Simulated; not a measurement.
Data:

Host crystal: 3C silicon carbide, with a band gap (PBE, scalar-relativistic without spin-orbit coupling).

End structure of CO on the 1x1 (110) surface of 3C silicon carbide (cut with top plane C + Si), one in a 2x2 cell, started at the site 'over C at depth 1.5 Å':

```xyz
50
Lattice="6.1943 0.0000 0.0000 0.0000 8.7600 0.0000 0.0000 0.0000 27.0000" Properties=species:S:1:pos:R:3 pbc="T T T"
C      0.0000     3.2273     9.6400
C      0.0000     7.6073     9.6400
C      3.0971     3.2273     9.6400
C      3.0971     7.6073     9.6400
Si     1.5486     2.3762     9.8826
Si     1.5486     6.7562     9.8826
Si     4.6457     2.3762     9.8826
Si     4.6457     6.7562     9.8826
C      1.5486     1.0384    11.1621
C      1.5486     5.4184    11.1621
C      4.6457     1.0384    11.1621
C      4.6457     5.4184    11.1621
Si     0.0000    -0.0299    11.1216
Si     0.0000     4.3501    11.1216
Si     3.0971    -0.0299    11.1216
Si     3.0971     4.3501    11.1216
C      0.0000     3.2647    12.7216
C      0.0000     7.6447    12.7216
C      3.0971     3.2647    12.7216
C      3.0971     7.6447    12.7216
Si     1.5486     2.1693    12.7410
Si     1.5486     6.5493    12.7410
Si     4.6457     2.1693    12.7410
Si     4.6457     6.5493    12.7410
C      1.5504     1.0640    14.2751
C      1.5486     5.4614    14.2827
C      4.6439     1.0640    14.2751
C      4.6457     5.4614    14.2827
Si     0.0000    -0.0275    14.2569
Si     0.0000     4.3585    14.2621
Si     3.0971    -0.0304    14.2634
Si     3.0971     4.3660    14.2589
C      0.0000     3.2362    15.8015
C      0.0000     7.6110    15.8470
C      3.0971     3.2293    15.8316
C      3.0971     7.6183    15.8679
Si     1.5421     2.1738    15.8436
Si     1.5455     6.5256    15.9021
Si     4.6521     2.1738    15.8436
Si     4.6488     6.5256    15.9021
C      1.5358     1.0761    17.3739
C      1.5375     5.3915    17.3655
C      4.6584     1.0761    17.3739
C      4.6567     5.3915    17.3655
Si     0.0000     0.1917    17.1105
Si     0.0000     4.4410    17.2312
Si     3.0971     0.2188    17.1324
Si     3.0971     4.5675    17.1296
C      0.0000     3.1996    18.8279
O      0.0000     2.9260    19.9356
```

Set-up: 50 atoms, 7.7 Å thick at the start under the adsorbate (thin: gaps and levels are the slab's own); mesh 3x2x1; 0.01 eV smearing; dipole correction on; single point; on the structure that PBE left under its start's symmetry; no spin, no spin-orbit, no U, no dispersion correction. At the end it is bonded to Si. In PBE it is, or lies within 0.03 eV of, the lowest of the starts that converged; the order may differ at this level.

A negative adsorption energy means that the adsorbate is more stable on the surface than in its reference.

Q: Predict the change of the step from the bottom to the top vacuum level, against the clean slab from HSE06, at the PBE geometry run with an electronic-structure code.

A: -0.49 eV

Q: Predict the adsorption energy against CO(g) at the same level from HSE06, at the PBE geometry.

A: -0.68 eV
